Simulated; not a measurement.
Relaxed 32-atom cells of (Zn,Cd)Se in the zinc blende type, of low symmetry and near-random order, with the end members in the same type and cell. The zinc blende type need not be the stable form of CdSe, so that mixing against the stable forms can cost more. Here −b is the interaction parameter Ω of a regular solution. Left out are ordered and sheared cells and those that changed their type; one cell stands for each fraction.

Computed with PBE (plane waves to 420 eV, PAW). Scalar-relativistic, without spin–orbit coupling; PBE gaps are too small against experiment.

| cell | fraction of Cd | mixing enthalpy (meV a mixed site) |
|---|---|---|
| ZnSe | 0 | 0 |
| CdZn3Se4 | 0.2500 | 19 |
| CdZnSe2 | 0.5000 | 22 |
| Cd5Zn3Se8 | 0.6250 | withheld |
| Cd3ZnSe4 | 0.7500 | 16 |
| CdSe | 1 | 0 |

Q: Fit y = y0 + (y1 − y0) x − b x (1 − x), with y0 and y1 the end rows to the rows shown by least squares, with x the second column and y the third, and predict the withheld row.

A: The fit gives b = -91, with a root-mean-square miss of 1.0 on the rows shown. At x = 0.6250 it predicts 21; the run gives 20, a miss of +1.
